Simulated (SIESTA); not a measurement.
Input and output of a self-consistent single point for a (001) slab of Li2Al (cut from a parent of space group no. 63; 12 atoms in the cell) (SIESTA).

Computed with GGA PBEsol, numerical atomic orbitals DZP, PseudoDojo PBEsol standard norm-conserving potentials (rewritten from UPF to PSML) in SIESTA 5.4.2.

The change in words: vacuum of 6 angstrom (first run: 14 Å); Slab.DipoleCorrection: default → vacuum. Reference geometry:
```
CELL_PARAMETERS angstrom
      5.36533     0.00000     0.00000
     -8.76017     4.15474     0.00000
      0.00000     0.00000    20.66630
ATOMIC_POSITIONS crystal
  Al 0.00000 0.07498 0.44624
  Al 0.00000 0.92502 0.33872
  Al 0.00000 0.07498 0.66128
  Al 0.00000 0.92502 0.55376
  Li 0.00000 0.75861 0.44624
  Li 0.00000 0.24139 0.33872
  Li 0.00000 0.41014 0.44624
  Li 0.00000 0.58986 0.33872
  Li 0.00000 0.75861 0.66128
  Li 0.00000 0.24139 0.55376
  Li 0.00000 0.41014 0.66128
  Li 0.00000 0.58986 0.55376
```

Reference input (self-consistent single point, DFT, GGA PBEsol, numerical atomic orbitals DZP, PseudoDojo PBEsol standard norm-conserving potentials (rewritten from UPF to PSML)): XC.functional = GGA; XC.authors = PBEsol; potentials = PseudoDojo PBEsol standard; PAO.BasisSize = DZP; PAO.EnergyShift = 0.005 Ry; MeshCutoff = 300 Ry; kgrid.MonkhorstPack = 7 7 1; OccupationFunction = MP; OccupationMPOrder = 0; ElectronicTemperature = 100 meV; PAO.Polarization.NonPerturbative = true; MaxSCFIterations = 150. This run's input differs from it in these lines:

```diff
@@ -14,3 +14,3 @@
     -8.760165000    4.154737000    0.000000000
-     0.000000000    0.000000000   20.666296000
+     0.000000000    0.000000000   12.666286000
 %endblock LatticeVectors
@@ -18,14 +18,14 @@
 %block AtomicCoordinatesAndAtomicSpecies
-     0.000000000    0.074980000    0.446238000  1
-     0.000000000    0.925020000    0.338716000  1
-     0.000000000    0.074980000    0.661284000  1
-     0.000000000    0.925020000    0.553762000  1
-     0.000000000    0.758610000    0.446238000  2
-     0.000000000    0.241390000    0.338716000  2
-     0.000000000    0.410140000    0.446238000  2
-     0.000000000    0.589860000    0.338716000  2
-     0.000000000    0.758610000    0.661284000  2
-     0.000000000    0.241390000    0.553762000  2
-     0.000000000    0.410140000    0.661284000  2
-     0.000000000    0.589860000    0.553762000  2
+     0.000000000    0.074980000    0.412282000  1
+     0.000000000    0.925020000    0.236849000  1
+     0.000000000    0.074980000    0.763151000  1
+     0.000000000    0.925020000    0.587718000  1
+     0.000000000    0.758610000    0.412282000  2
+     0.000000000    0.241390000    0.236849000  2
+     0.000000000    0.410140000    0.412282000  2
+     0.000000000    0.589860000    0.236849000  2
+     0.000000000    0.758610000    0.763151000  2
+     0.000000000    0.241390000    0.587718000  2
+     0.000000000    0.410140000    0.763151000  2
+     0.000000000    0.589860000    0.587718000  2
 %endblock AtomicCoordinatesAndAtomicSpecies
@@ -46,2 +46,3 @@
 ElectronicTemperature        100.0 meV
+Slab.DipoleCorrection        vacuum
```

Log, with long lists cut:

```
        iscf     Eharris(eV)        E_KS(eV)     FreeEng(eV)     dDmax    Ef(eV) dHmax(eV)
   scf:    1    -1752.057265    -1799.368947    -1799.390673  1.269959 -6.682467  8.686847
   scf:    2    -1809.760585    -1806.850352    -1806.883017  0.102948 -6.505572  1.896707
   scf:    3    -1807.555067    -1807.323526    -1807.355878  0.050020 -6.423436  0.801788
   scf:    4    -1807.676065    -1807.589385    -1807.630926  0.093995 -6.309439  0.286747
   scf:    5    -1807.464887    -1807.565742    -1807.609159  0.015767 -6.300609  0.651158
   [... 6 lines left out ...]
   scf:   12    -1807.607466    -1807.607465    -1807.650367  0.000048 -6.303117  0.001875
   scf:   13    -1807.607464    -1807.607465    -1807.650367  0.000034 -6.303184  0.001446
   scf:   14    -1807.607464    -1807.607464    -1807.650367  0.000036 -6.303247  0.001077
   scf:   15    -1807.607463    -1807.607464    -1807.650367  0.000027 -6.303302  0.000789
SCF Convergence by DM+H criterion
max |DM_out - DM_in|         :     0.0000274757
max |H_out - H_in|      (eV) :     0.0007894543
SCF cycle converged after 15 iterations

Using DM_out to compute the final energy and forces

siesta: E_KS(eV) =            -1807.6075

siesta: E_KS - E_eggbox =     -1807.6075

siesta: Atomic forces (eV/Ang):
     1   -0.181803    0.086249   -0.092106
     2    0.110079   -0.052200    0.140920
     3   -0.110078    0.052200   -0.140929
     4    0.181803   -0.086249    0.092128
     5    0.090338   -0.042790   -0.001531
     6   -0.176570    0.083698   -0.313047
     7    0.001563   -0.000799    0.015166
     8    0.061372   -0.029058   -0.088482
     9    0.176570   -0.083698    0.313046
    10   -0.090338    0.042790    0.001527
    11   -0.061373    0.029058    0.088480
   [... lines left out ...]
siesta: FreeEng =     -1807.650367
siesta: Cell volume =        282.350906 Ang**3
siesta:          -0.66640522          3.77330638  kBar
   [... lines left out ...]
     1     0.310619    2.689381  Al
     2     0.221029    2.778971  Al
     3     0.221031    2.778969  Al
     4     0.310620    2.689380  Al
     5    -0.036437    3.036437  Li
     6    -0.255842    3.255842  Li
     7    -0.024476    3.024476  Li
     8    -0.214896    3.214896  Li
     9    -0.255841    3.255841  Li
    10    -0.036437    3.036437  Li
    11    -0.214895    3.214895  Li
    12    -0.024476    3.024476  Li
 Total     0.000000
```

The run converged in 15 iterations. Against the reference run the free energy falls by 4.5 meV/atom and the largest force goes from 0.333 to 0.369 eV/Å.

The starting cell comes from a database of computed structures (which also holds hypothetical and non-ambient phases and stackings), without a prior relaxation at this level. The slab is cut from that crystal, and its faces are unrelaxed. Its lattice was rescaled by up to half a per cent. Values carry the incompleteness of an atom-centred basis.

Cost on one core of a shared machine: roughly 6 min.
